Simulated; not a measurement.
## A computed series for MgTe: pressure series

Take MgTe in the zinc blende structure (space group F-43m, No. 216) as the base.

```yaml
crystal:
  lattice:
    - [0.00000, 3.25469, 3.25469]
    - [3.25469, 0.00000, 3.25469]
    - [3.25469, 3.25469, 0.00000]
  atoms:
    - { symbol: Mg, position: [0.00000, 0.00000, 0.00000] }
    - { symbol: Te, position: [0.25000, 0.25000, 0.25000] }
```

Cell and atoms are relaxed at each pressure.

The values are results of plane-wave PAW DFT at the PBE level (unnamed code 420 eV), scalar-relativistic without spin-orbit coupling, not measurements.

Candidates:
(a) pressure 15 GPa
(b) pressure 0.9 GPa
(c) pressure 9 GPa
(d) pressure 30 GPa

For the base:

The band gap is 2.33 eV.

Order them by band gap, lowest first.

(d) pressure 30 GPa (2.07 eV), (a) pressure 15 GPa (2.42 eV), (b) pressure 0.9 GPa (2.44 eV), (c) pressure 9 GPa (2.58 eV)

With Te present, leaving out spin-orbit coupling can change the band edges. Load acts through the strain it causes; cell and atoms are relaxed under it. Whether these cells are dynamically stable was not tested. Tetrahedral semiconductors of this kind turn to denser phases somewhere between about 1 and 50 GPa; those were not computed, so compressed cells here can lie past the real transition.
